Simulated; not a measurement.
Base system: ZnSnP2 in the chalcopyrite structure (space group I-42d, No. 122; a = 5.702 Å, c = 11.436 Å). Axes: x, y, z lie along a, b, c of the conventional cell.

(Cell as relaxed with PBE.)

Levels (PAW): PBE (420 eV, no spin-orbit coupling); r2SCAN (500 eV, no spin-orbit coupling).

Each level relaxes its own structure.

```json
[
 {"base": "volume per atom", "PBE": "23.24 Å³", "r2SCAN": "22.60 Å³"},
 {"base": "lattice parameter a", "PBE": "5.702 Å", "r2SCAN": "5.650 Å"},
 {"base": "band gap", "PBE": "0.68 eV", "r2SCAN": "1.25 eV"}
]
```

Perturbation: uniaxial strain ε_zz = −5.79 %, all other strain components held at zero, atoms relaxed at fixed cell.

```tsv
quantity	PBE	r2SCAN
shift of the gap caused by the change	+0.13 eV	(withheld)
gap character	direct at Γ	(withheld)
valence-band top at Γ (three highest levels, from the VBM)	0.00, -0.27, -0.27 eV	(withheld)
energy relative to the base (free energy F)	+26 meV/atom	(withheld)
```

Task: Given the PBE results, estimate those of r2SCAN.

Result: 
- shift of the gap caused by the change, r2SCAN: -0.24 eV
- gap character, r2SCAN: indirect, Γ → Γ–M (25 % along)
- valence-band top at Γ (three highest levels, from the VBM), r2SCAN: 0.00, -0.29, -0.29 eV
- energy relative to the base (free energy F), r2SCAN: +28 meV/atom

PBE's shift of the gap caused by the change lies 0.37 eV above r2SCAN's; they disagree on the gap character; PBE's energy relative to the base lies 2.5 meV/atom below r2SCAN's. Neither level is exact; r2SCAN is the comparison here, not a measurement.

Semilocal Kohn–Sham gaps tend to fall short of experiment. No phonon test of stability was made.
